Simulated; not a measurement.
ZnSnP₂ (I-42d, No. 122, 8 atoms in the cell; start mp-4175) was calculated with PBE (plane waves, PAW).

Settings: plane-wave cutoff 500 eV, 10×10×10 k mesh, Fermi–Dirac smearing 0.05 eV, scalar-relativistic PAW data made under PBE.

Cell (relaxed at this level):

SnZnP2 is taken in the tetragonal space group I-42d (No. 122), the chalcopyrite structure, Pearson symbol tI16. Conventional cell: a = b = 5.702 Å, c = 11.434 Å, α = β = γ = 90.00°. Zn on 4a has 4 P at 2.400 Å (tetrahedral). Sn on 4b sees 4 P at 2.546 Å (tetrahedral). P on 8d has 2 Zn at 2.400 Å and 2 Sn at 2.546 Å (tetrahedral). (Neighbours: up to the widest gap in distance over summed covalent radii, below 1.35, at either atom; cation-cation and far metal-metal contacts left out.)
(The calculation used a cell of 8 atoms; values per cell refer to that cell.)

Give the computed band gap.


band gap: 0.68 eV (on the SCF k mesh)

Note: the relaxation could not lower the start's symmetry, so the cell can be a saddle point above a distorted one.

Spin–orbit coupling is not included.

The computed numbers hold no vibrational or temperature effects.

Cost on a shared machine: very roughly 4 core-minutes.

A start named mp-… is a Materials Project structure, which need not be a measured phase.
